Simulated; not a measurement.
A periodic cell of Al (fcc) whose third vector is tilted, so that it holds one planar fault; atoms relaxed along the normal.

```
CELL_PARAMETERS angstrom
      2.85774     0.00000     0.00000
      0.00000     2.85774     0.00000
      2.61960     0.00000    16.16584
ATOMIC_POSITIONS crystal
  Al 0.14155 0.00000 0.93649
  Al 0.44178 0.50000 0.06351
  Al 0.82740 0.00000 0.18829
  Al 0.21307 0.50000 0.31301
  Al 0.59882 0.00000 0.43765
  Al 0.98451 0.50000 0.56235
  Al 0.37026 0.00000 0.68699
  Al 0.75593 0.50000 0.81171
```

k-points: Γ-centred 14×14×3 mesh; occupations: Fermi-Dirac, 0.10 eV; spin polarisation not allowed. Scalar-relativistic, no spin-orbit coupling.

**Question.** By how much is the crystal slipped, and what fault energy does PBE give against the unslipped cell?

**Answer.** On the {100} plane the upper crystal moved by 11/12 of 1/2<110>, a shift of (2.62, 0.00) Å; the fault energy is 46 mJ/m² at the held height of the stack.
